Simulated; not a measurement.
H on the 1x1 (10-10) surface of wurtzite ZnO (cut with top plane O + Zn), one in a 2x1 cell: adsorption energies (eV for each) against ½ H2(g) (plane waves, PAW). Structures relaxed with PBE; the other functionals are single points on them, with slab and gas at the same level. No dispersion, zero-point or thermal terms. Rows are starts at which the adsorbate stayed; left out, since it moved away, changed or didn't bind there, or the run didn't converge: bridge Zn-Zn (span 3.3 Å) #2; hollow O; hollow O-O-Zn-Zn-Zn; top Zn; top Zn #2.

Slab: 33 atoms, 9.4 Å thick at the start under the adsorbate (thin: gaps and levels are the slab's own); k 3x4x1, smearing 0.01 eV, dipole-corrected; 16 atoms held, the rest relaxed; each run with such symmetry as its start has; spin-polarised, no spin-orbit, no U, no dispersion correction.

| site | PBE | RPBE | r2SCAN |
|---|---|---|---|
| top O | -0.01 | 0.12 | 0.21 |
| over O at depth 0.9 Å | 2.20 | 2.33 | 2.28 |
| bridge Zn-Zn (span 3.3 Å) | 1.90 | 1.97 | 1.98 |

RPBE moves the energies by 0.11 eV on average against PBE and puts 'top O' lowest, as PBE does. r2SCAN moves the energies by 0.13 eV on average against PBE and puts 'top O' lowest, as PBE does.

The program is a first-principles code.
